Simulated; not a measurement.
The parent structure is YN in the rock salt structure (space group Fm-3m, No. 225).

```xyz
2
Lattice="0.0000 2.4530 2.4530 2.4530 0.0000 2.4530 2.4530 2.4530 0.0000" Properties=species:S:1:pos:R:3 pbc="T T T"
N      0.0000     0.0000     0.0000
Y      2.4530     2.4530     2.4530
```

Cartesian axes are those of the cell as printed.

All numbers come from PBE (PAW, no spin-orbit coupling), earlier PAW set.

For the base:

| Property | Value |
|---|---|
| Valley order | X along ⟨100⟩ 0.21 eV |
| Valence-band top at Γ | 0.00, 0.00, 0.00 eV |

One thing is altered: uniaxial stress, 5 GPa compression along x, with the cell and atoms free to relax against it.

### Question
What does the calculation give for the secant Young's modulus along x after the change?

### Answer
The secant Young's modulus along x amounts to 310 GPa.

### Question
Estimate the effect on the valley order.

### Answer
The valley order (the lowest conduction-band minima on the path, energy above the VBM, named in the base's zone) goes from X along ⟨100⟩ 0.21 eV to X along [100] 0.10 eV; X along [001] 0.15 eV.

### Question
Estimate the effect on the hole mass.

### Answer
The hole mass comes out as 0.17 mₑ along x, 1.0 mₑ across (at Γ).

### Question
How does this affect the valence-band top at Γ?

### Answer
The valence-band top at Γ (three highest levels, from the VBM) goes from 0.00, 0.00, 0.00 eV to 0.00, -0.09, -0.09 eV.

### Question
Estimate the effect on the mean lateral Poisson ratio.

### Answer
The mean lateral Poisson ratio amounts to 0.22.

The levels and masses belong to the bands next to the band gap. Load acts through the strain it causes; cell and atoms are relaxed under it. Effective masses come from finite differences of ±0.01 Å⁻¹. Beyond what the load breaks, stability against distortions was not tested.
